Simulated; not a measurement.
SiRh (Pnma, No. 62; cell taken from a computed entry)

Method: PBE-D4 (plane waves, PAW).

Settings: plane-wave cutoff 500 eV, no spin polarisation, scalar-relativistic PAW data made under PBE.

Cell (relaxed at this level):

```
RhSi
1.0
    5.53650     0.00000     0.00000
    0.00000     3.04329     0.00000
    0.00000     0.00000     6.38008
Si Rh
4 4
Cartesian
  1.01960   0.76082   2.83901
  4.51690   2.28247   3.54107
  1.74865   2.28247   6.02905
  3.78785   0.76082   0.35103
  0.01797   0.76082   5.09351
  5.51853   2.28247   1.28657
  2.75028   2.28247   1.90347
  2.78622   0.76082   4.47661
```

```json
{
  "volume_per_atom": "13.44 Å³/atom"
}
```

Note: the relaxation could not lower the start's symmetry, so the cell can be a saddle point above a distorted one.

Computed values are for the static lattice.

The program is a first-principles code.
